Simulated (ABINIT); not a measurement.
**A self-consistent single point of SiSnPt5 (P4/mmm, 7 atoms in the cell) with ABINIT**

Method: LDA (PW92), norm-conserving pseudopotentials (PseudoDojo nc-sr-04 LDA standard) (plane waves; ABINIT).

This input was run:

```
# SiSnPt5, PseudoDojo nc-sr-04 LDA standard
pp_dirpath "./"
pseudos "Si.upf, Sn.upf, Pt.upf"
acell 7.6471887236 7.6471887236 13.5225588944
rprim
         1.0000000000    0.0000000000    0.0000000000
         0.0000000000    1.0000000000    0.0000000000
         0.0000000000    0.0000000000    1.0000000000
natom 7
ntypat 3
znucl 14 50 78
typat 1 2 3 3 3 3 3
xred
         0.0000000000    0.0000000000    0.5000000000
         0.5000000000    0.5000000000    0.0000000000
         0.0000000000    0.5000000000    0.2955500000
         0.0000000000    0.5000000000    0.7044500000
         0.5000000000    0.0000000000    0.2955500000
         0.5000000000    0.0000000000    0.7044500000
         0.0000000000    0.0000000000    0.0000000000
ecut 84 Ry
occopt 3
tsmear 0.00183747
nband 67
kptopt 1
ngkpt 5 5 3
nshiftk 1
shiftk 0 0 0
nstep 60
toldfe 1.0e-09
prtwf 0
prtden 0
```

The program printed (abridged):

```
 Symmetries : space group P4/m m m (#123); Bravais tP (primitive tetrag.)

 -outvars: echo values of preprocessed input variables --------
            acell      7.6471887236E+00  7.6471887236E+00  1.3522558894E+01 Bohr
             ecut      4.20000000E+01 Hartree
              ixc       -1012
         kptrlatt        5    0    0      0    5    0      0    0    3
          kptrlen      3.82359436E+01
            natom           7
            nband          67
            ngfft          48      48      80
             nkpt          12
            nstep          60
             nsym          16
           ntypat           3
           occopt           3
          spgroup         123
           toldfe      1.00000000E-09 Hartree
           tsmear      1.83747000E-03 Hartree
            typat      1  2  3  3  3  3  3
             xred      0.0000000000E+00  0.0000000000E+00  5.0000000000E-01
                       5.0000000000E-01  5.0000000000E-01  0.0000000000E+00
                       0.0000000000E+00  5.0000000000E-01  2.9555000000E-01
                       0.0000000000E+00  5.0000000000E-01  7.0445000000E-01
                       5.0000000000E-01  0.0000000000E+00  2.9555000000E-01
                       5.0000000000E-01  0.0000000000E+00  7.0445000000E-01
                       0.0000000000E+00  0.0000000000E+00  0.0000000000E+00
            znucl       14.00000   50.00000   78.00000

== DATASET  1 ==================================================================

 Real(R)+Recip(G) space primitive vectors, cartesian coordinates (Bohr,Bohr^-1):
 R(1)=  7.6471887  0.0000000  0.0000000  G(1)=  0.1307670  0.0000000  0.0000000
 R(2)=  0.0000000  7.6471887  0.0000000  G(2)=  0.0000000  0.1307670  0.0000000
 R(3)=  0.0000000  0.0000000 13.5225589  G(3)=  0.0000000  0.0000000  0.0739505
 Unit cell volume ucvol=  7.9079242E+02 bohr^3
 Angles (23,13,12)=  9.00000000E+01  9.00000000E+01  9.00000000E+01 degrees

 getcut: wavevector=  0.0000  0.0000  0.0000  ngfft=  48  48  80
         ecut(hartree)=     42.000   => boxcut(ratio)=   2.02788

12 -1012 2 -1 1510                            pspcod,pspxc,lmax,lloc,mmax
     nproj     2     2     2     0

12 -1012 2 -1 1608                            pspcod,pspxc,lmax,lloc,mmax
     nproj     2     2     2     0

12 -1012 3 -1 1340                            pspcod,pspxc,lmax,lloc,mmax
     nproj     2     2     2     2

   1.85561003E+04                                ecore*ucvol(ha*bohr**3)

_setup2: Arith. and geom. avg. npw (full set) are   10277.533   10277.522

--- !BeginCycle
solver: {iscf: 7, nstep: 60, nline: 4, wfoptalg: 0, }
tolerances: {toldfe: 1.00E-09, }
...

     iter   Etot(hartree)      deltaE(h)  residm     vres2
 ETOT  1  -735.63604618599    -7.356E+02 1.431E-01 1.437E+03
 ETOT  2  -736.03758926447    -4.015E-01 1.343E-02 1.920E+03
 ETOT  3  -736.39907004852    -3.615E-01 5.757E-03 4.787E+01
 ETOT  4  -736.39975659038    -6.865E-04 2.488E-03 4.184E+01
 ETOT  5  -736.40335841217    -3.602E-03 1.510E-03 8.663E-01
 ETOT  6  -736.40346965326    -1.112E-04 6.333E-04 9.317E-03
 ETOT  7  -736.40347081595    -1.163E-06 5.700E-04 5.515E-04
 ETOT  8  -736.40347089048    -7.454E-08 2.996E-04 2.319E-05
 ETOT  9  -736.40347089168    -1.201E-09 3.353E-04 4.459E-06
 ETOT 10  -736.40347089200    -3.112E-10 1.591E-04 5.727E-09
 ETOT 11  -736.40347089201    -1.774E-11 1.719E-04 1.493E-09

 At SCF step   11, etot is converged :
  for the second time, diff in etot=  1.774E-11 < toldfe=  1.000E-09

 Cartesian components of stress tensor (hartree/bohr^3)
  sigma(1 1)=  5.72610714E-04  sigma(3 2)=  0.00000000E+00
  sigma(2 2)=  5.72610714E-04  sigma(3 1)=  0.00000000E+00
  sigma(3 3)=  5.26676135E-04  sigma(2 1)=  0.00000000E+00

 ----iterations are completed or convergence reached----

 reduced coordinates (array xred) for    7 atoms
       0.000000000000      0.000000000000      0.500000000000
       0.500000000000      0.500000000000      0.000000000000
       0.000000000000      0.500000000000      0.295550000000
       0.000000000000      0.500000000000      0.704450000000
       0.500000000000      0.000000000000      0.295550000000
       0.500000000000      0.000000000000      0.704450000000
       0.000000000000      0.000000000000      0.000000000000
 cartesian forces (eV/Angstrom) at end:
    1     -0.00000000000000    -0.00000000000000    -0.00000000000000
    2     -0.00000000000000    -0.00000000000000    -0.00000000000000
    3     -0.00000000000000    -0.00000000000000     0.04167195517976
    4     -0.00000000000000    -0.00000000000000    -0.04167195517976
    5     -0.00000000000000    -0.00000000000000     0.04167195517976
    6     -0.00000000000000    -0.00000000000000    -0.04167195517976
    7     -0.00000000000000    -0.00000000000000    -0.00000000000000
 frms,max,avg= 1.8187132E-02 4.1671955E-02   0.000E+00  0.000E+00  0.000E+00 e/A
 length scales=  7.647188723600  7.647188723600 13.522558894400 bohr
              =  4.046717982316  4.046717982316  7.155829968732 angstroms
 Fermi (or HOMO) energy (hartree) =   0.46539   Average Vxc (hartree)=  -0.49525
 Eigenvalues (hartree) for nkpt=  12  k points:
 kpt#   1, nband= 67, wtk=  0.01333, kpt=  0.0000  0.0000  0.0000 (reduced coord)
  -3.16033   -3.16023   -3.15982   -3.15972   -3.15092   -1.47677   -1.47677   -1.47634
  -1.47634   -1.47330   -1.47201   -1.47127   -1.46949   -1.46712   -1.46712   -1.46690
  -1.46690   -1.46302   -1.46302   -1.46145   -0.33131   -0.33128   -0.33063   -0.33048
   [... 6 lines left out ...]
      occupation numbers for kpt#   1
   2.00000    2.00000    2.00000    2.00000    2.00000    2.00000    2.00000    2.00000
   2.00000    2.00000    2.00000    2.00000    2.00000    2.00000    2.00000    2.00000
   2.00000    2.00000    2.00000    2.00000    2.00000    2.00000    2.00000    2.00000
   [... 6 lines left out ...]
 prteigrs : prtvol=0 or 1, do not print more k-points.

--- !EnergyTerms
comment             : Components of total free energy in Hartree
kinetic             :  2.35199608786037E+02
hartree             :  1.36041144925621E+02
xc                  : -1.41629360865285E+02
Ewald energy        : -5.21562154946955E+02
psp_core            :  2.34651974983640E+01
local_psp           : -4.85259605146732E+02
non_local_psp       :  1.73420256113262E+01
internal            : -7.36403144137624E+02
'-kT*entropy'       : -3.26754389320080E-04
total_energy        : -7.36403470892014E+02
total_energy_eV     : -2.00385575222789E+04
band_energy         : -6.02858332286425E+01
...

-Cartesian components of stress tensor (GPa)         [Pressure= -1.6396E+01 GPa]
- sigma(1 1)=  1.68467860E+01  sigma(3 2)=  0.00000000E+00
- sigma(2 2)=  1.68467860E+01  sigma(3 1)=  0.00000000E+00
- sigma(3 3)=  1.54953443E+01  sigma(2 1)=  0.00000000E+00

 Calculation completed.
```

The run converged in 11 iterations.

The starting cell comes from a database of computed structures (which also holds hypothetical and non-ambient phases and stackings), without a prior relaxation at this level. Its lattice was rescaled by a random factor within 2.5 % of one. Spin polarisation is off. With a pressure of about -16 GPa the cell is away from its equilibrium volume at this level.

Cost on one core of a shared machine: roughly 6 min.
